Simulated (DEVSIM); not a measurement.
Structure: TaN/Al2O3/p-In0.53Ga0.47As capacitor, at 400 K.

```tsv
layer (left to right)	material	thickness (nm)	Na (cm⁻³)
1	Al2O3	29.0	-
2	In0.53Ga0.47As	3800	2.2e16
```

Metal gate on the left, work function 4.4 eV. Fixed charge at the semiconductor interface -5.9e10 cm⁻² (in units of +e); interface traps 1e10 cm⁻² eV⁻¹, uniform in energy, neutral level at 0.3 of the gap above the valence band.

The device is made up for the run: typed textbook-type constants, with dimensions and the other settings drawn at random. Values at 300 K; Nc and Nv go as T^1.5, mobilities as T to minus their exponent, the gap by Varshni's rule with the affinity fixed.

| parameter | Al2O3 | In0.53Ga0.47As |
|---|---|---|
| gap (eV) | 6.8 | 0.74 |
| affinity (eV) | 1.35 | 4.51 |
| permittivity | 9 | 13.9 |
| Nc (cm⁻³) | - | 2.1e17 |
| Nv (cm⁻³) | - | 7.7e18 |
| Varshni α (eV/K) | - | 0.00035 |
| Varshni β (K) | - | 190 |

Simulated with DEVSIM: 1D Poisson equation in equilibrium, Boltzmann statistics, complete ionisation; no quantum confinement or tunnelling. Metal contacts follow the ideal Schottky-Mott rule: no Fermi-level pinning, no interface dipoles.

### Question
Tabulate band edges, carrier densities and field at -0.2 V on the gate.

### Answer
Energies count from the Fermi level of the right contact; mesh points crowd at the junctions.

```json
[
 {"x (μm)": "0.000", "Ec (eV)": "3.250", "Ev (eV)": "-3.550", "n (cm⁻³)": "< 1e2", "p (cm⁻³)": "< 1e2", "field (V/cm)": "63000"},
 {"x (μm)": "0.001577", "Ec (eV)": "3.260", "Ev (eV)": "-3.540", "n (cm⁻³)": "< 1e2", "p (cm⁻³)": "< 1e2", "field (V/cm)": "63000"},
 {"x (μm)": "0.005121", "Ec (eV)": "3.282", "Ev (eV)": "-3.518", "n (cm⁻³)": "< 1e2", "p (cm⁻³)": "< 1e2", "field (V/cm)": "63000"},
 {"x (μm)": "0.01354", "Ec (eV)": "3.335", "Ev (eV)": "-3.465", "n (cm⁻³)": "< 1e2", "p (cm⁻³)": "< 1e2", "field (V/cm)": "63000"},
 {"x (μm)": "0.02426", "Ec (eV)": "3.402", "Ev (eV)": "-3.398", "n (cm⁻³)": "< 1e2", "p (cm⁻³)": "< 1e2", "field (V/cm)": "63000"},
 {"x (μm)": "0.02768", "Ec (eV)": "3.424", "Ev (eV)": "-3.376", "n (cm⁻³)": "< 1e2", "p (cm⁻³)": "< 1e2", "field (V/cm)": "63000"},
 {"x (μm)": "0.02908", "Ec (eV)": "0.272", "Ev (eV)": "-0.437", "n (cm⁻³)": "1.2e14", "p (cm⁻³)": "3.7e13", "field (V/cm)": "33000"},
 {"x (μm)": "0.03191", "Ec (eV)": "0.281", "Ev (eV)": "-0.428", "n (cm⁻³)": "9.2e13", "p (cm⁻³)": "4.8e13", "field (V/cm)": "32000"},
 {"x (μm)": "0.03765", "Ec (eV)": "0.299", "Ev (eV)": "-0.410", "n (cm⁻³)": "5.5e13", "p (cm⁻³)": "8.1e13", "field (V/cm)": "30000"},
 {"x (μm)": "0.05151", "Ec (eV)": "0.338", "Ev (eV)": "-0.371", "n (cm⁻³)": "1.8e13", "p (cm⁻³)": "2.5e14", "field (V/cm)": "26000"},
 {"x (μm)": "0.08497", "Ec (eV)": "0.411", "Ev (eV)": "-0.299", "n (cm⁻³)": "2.2e12", "p (cm⁻³)": "2.0e15", "field (V/cm)": "17000"},
 {"x (μm)": "0.2148", "Ec (eV)": "0.490", "Ev (eV)": "-0.220", "n (cm⁻³)": "2.2e11", "p (cm⁻³)": "2.0e16", "field (V/cm)": "810"},
 {"x (μm)": "0.4791", "Ec (eV)": "0.493", "Ev (eV)": "-0.217", "n (cm⁻³)": "2.0e11", "p (cm⁻³)": "2.2e16", "field (V/cm)": "≈ 0"},
 {"x (μm)": "1.117", "Ec (eV)": "0.493", "Ev (eV)": "-0.217", "n (cm⁻³)": "2.0e11", "p (cm⁻³)": "2.2e16", "field (V/cm)": "≈ 0"},
 {"x (μm)": "2.797", "Ec (eV)": "0.493", "Ev (eV)": "-0.217", "n (cm⁻³)": "2.0e11", "p (cm⁻³)": "2.2e16", "field (V/cm)": "≈ 0"},
 {"x (μm)": "3.416", "Ec (eV)": "0.493", "Ev (eV)": "-0.217", "n (cm⁻³)": "2.0e11", "p (cm⁻³)": "2.2e16", "field (V/cm)": "≈ 0"},
 {"x (μm)": "3.659", "Ec (eV)": "0.493", "Ev (eV)": "-0.217", "n (cm⁻³)": "2.0e11", "p (cm⁻³)": "2.2e16", "field (V/cm)": "≈ 0"},
 {"x (μm)": "3.759", "Ec (eV)": "0.493", "Ev (eV)": "-0.217", "n (cm⁻³)": "2.0e11", "p (cm⁻³)": "2.2e16", "field (V/cm)": "≈ 0"},
 {"x (μm)": "3.808", "Ec (eV)": "0.493", "Ev (eV)": "-0.217", "n (cm⁻³)": "2.0e11", "p (cm⁻³)": "2.2e16", "field (V/cm)": "≈ 0"},
 {"x (μm)": "3.821", "Ec (eV)": "0.493", "Ev (eV)": "-0.217", "n (cm⁻³)": "2.0e11", "p (cm⁻³)": "2.2e16", "field (V/cm)": "≈ 0"},
 {"x (μm)": "3.826", "Ec (eV)": "0.493", "Ev (eV)": "-0.217", "n (cm⁻³)": "2.0e11", "p (cm⁻³)": "2.2e16", "field (V/cm)": "≈ 0"},
 {"x (μm)": "3.829", "Ec (eV)": "0.493", "Ev (eV)": "-0.217", "n (cm⁻³)": "2.0e11", "p (cm⁻³)": "2.2e16", "field (V/cm)": "≈ 0"}
]
```
